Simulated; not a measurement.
The starting structures come from a database of crystals and need not be the phases stable at ambient conditions.

 Where the default PAW files enter, the runs use the earlier of the program's two default sets.

Input:

```yaml
crystal:
  lattice:
    - [4.95458, 0.00000, 0.00000]
    - [0.00000, 4.95458, 0.00000]
    - [2.47729, -2.47729, 3.65567]
  atoms:
    - { symbol: Si, position: [0.00000, 0.00000, 0.00000] }
    - { symbol: Si, position: [0.25000, 0.25000, 0.50000] }
    - { symbol: O, position: [0.62500, 0.22179, 0.25000] }
    - { symbol: O, position: [0.22179, 0.12500, 0.75000] }
    - { symbol: O, position: [0.12500, 0.02821, 0.25000] }
    - { symbol: O, position: [0.02821, 0.62500, 0.75000] }
```

Space group of this cell: I-42d. The cell is taken as given.

Method: r2SCAN (plane waves, PAW).

The current runs along the normal of the first two printed vectors; no spin-orbit coupling. Scaled by the factor s: all lengths (ions clamped). Meshes 8×8×8 and 6×6 across the current in all rows.

```
s     mean pressure (GPa)  slowest mid-gap decay constant κ (1/Å)
----  -------------------  --------------------------------------
0.98                 11.7                                   0.572
1.00                  0.1                                   0.552
1.02                 -8.9                                       ?
```

Question: Take the slope of the slowest mid-gap decay constant κ against ln s from the two given rows, extrapolate to s = 1.02, and say what the run there gives.

Answer: Slope = (0.572 − 0.552) / ln 0.98 = -0.990 1/Å. The line gives 0.552 + (-0.990) × ln 1.02 = 0.532 1/Å. The run gives 0.534 1/Å, 0.002 1/Å over the line, 8 % of the predicted step.
